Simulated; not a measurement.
# Worked sum: reaction energy

Consider the reaction energy. Reaction: ZnO (wurtzite) + H2 (gas) → Zn (hcp) + H2O (gas). The sign is products less reactants.

ZnO (wurtzite, P6₃mc), 4 atoms in the cell. Conventional cell: a = b = 3.2794 Å, c = 5.2936 Å, α = β = 90.00°, γ = 120.00°.

The program with PAW potentials; structures come from PBE relaxations, nuclei static, no net charge. The program runs with its default PAW set. Other levels take these structures. The lattices are those relaxed with PBE, so at other levels the solids can be strained, which adds to the spread. A dispersion term (D3(BJ), or D4 for r2SCAN) was computed beside these levels and is taken off wherever the name lacks it.

Total energies of the cells in eV, at zero smearing width. They compare only within one column; the weights balance every element.

```tsv
cell	atoms	weight	r2SCAN	LDA
Zn (hcp)	2	+1	-6651.32185	-6492.41886
ZnO (wurtzite)	4	−1	-7789.81350	-7603.78920
H2O (gas)	3	+2	-600.36457	-586.15620
H2 (gas)	2	−2	-31.88989	-30.95270
```

r2SCAN: (-6651.32185) − (-7789.81350) + 2 × (-600.36457) − 2 × (-31.88989) = 1.542 eV; dividing by 2 gives 0.77 eV.

LDA: (-6492.41886) − (-7603.78920) + 2 × (-586.15620) − 2 × (-30.95270) = 0.963 eV; dividing by 2 gives 0.48 eV.

What follows from the r2SCAN value: Per mole of the reaction as written, 0.771 eV × 96.485 = 74.4 kJ.
